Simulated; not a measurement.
Start of a relaxation of Al-slab on TiN(111), Ti-ended-slab (a run towards one local minimum of the spacing) (facing Al atop Ti, held by symmetry; layers strained to one cell):

```yaml
crystal:
  lattice:
    - [2.95836, 0.00000, 0.00000]
    - [-1.47918, 2.56201, 0.00000]
    - [0.00000, 0.00000, 34.80100]
  atoms:
    - { symbol: Ti, position: [0.33333, 0.66667, 0.25861] }
    - { symbol: N, position: [0.66667, 0.33333, 0.29362] }
    - { symbol: Ti, position: [0.00000, 0.00000, 0.32862] }
    - { symbol: N, position: [0.33333, 0.66667, 0.36363] }
    - { symbol: Ti, position: [0.66667, 0.33333, 0.39863] }
    - { symbol: N, position: [0.00000, 0.00000, 0.43364] }
    - { symbol: Ti, position: [0.33333, 0.66667, 0.46864] }
    - { symbol: Al, position: [0.33333, 0.66667, 0.54131] }
    - { symbol: Al, position: [0.66667, 0.33333, 0.60800] }
    - { symbol: Al, position: [0.00000, 0.00000, 0.67470] }
    - { symbol: Al, position: [0.33333, 0.66667, 0.74139] }
```

Method: PBE+D3(BJ) (plane waves to 420 eV, PAW). No spin–orbit coupling; the runs are not spin-polarised. Its k-point mesh 18×18×1, Fermi–Dirac width 0.05 eV. A dipole correction is on.

Held fixed: the whole cell; x and y of atoms 10, 11 are held; free forces relaxed under 0.012 eV/Å.

Problem. What does it relax into, and how much energy is released?

Solution. The energy falls by 0.224 eV, and the end has space group P3m1, which the start had and the run cannot lower; the largest move of an atom within the cell is 0.262 Å (Al11).

```yaml
crystal:
  lattice:
    - [2.95836, 0.00000, 0.00000]
    - [-1.47918, 2.56201, 0.00000]
    - [0.00000, 0.00000, 34.80100]
  atoms:
    - { symbol: Ti, position: [0.33333, 0.66667, 0.26221] }
    - { symbol: N, position: [0.66667, 0.33333, 0.29450] }
    - { symbol: Ti, position: [0.00000, 0.00000, 0.32950] }
    - { symbol: N, position: [0.33333, 0.66667, 0.36540] }
    - { symbol: Ti, position: [0.66667, 0.33333, 0.40130] }
    - { symbol: N, position: [0.00000, 0.00000, 0.43654] }
    - { symbol: Ti, position: [0.33333, 0.66667, 0.46819] }
    - { symbol: Al, position: [0.33333, 0.66667, 0.54352] }
    - { symbol: Al, position: [0.66667, 0.33333, 0.60653] }
    - { symbol: Al, position: [0.00000, 0.00000, 0.66923] }
    - { symbol: Al, position: [0.33333, 0.66667, 0.73387] }
```
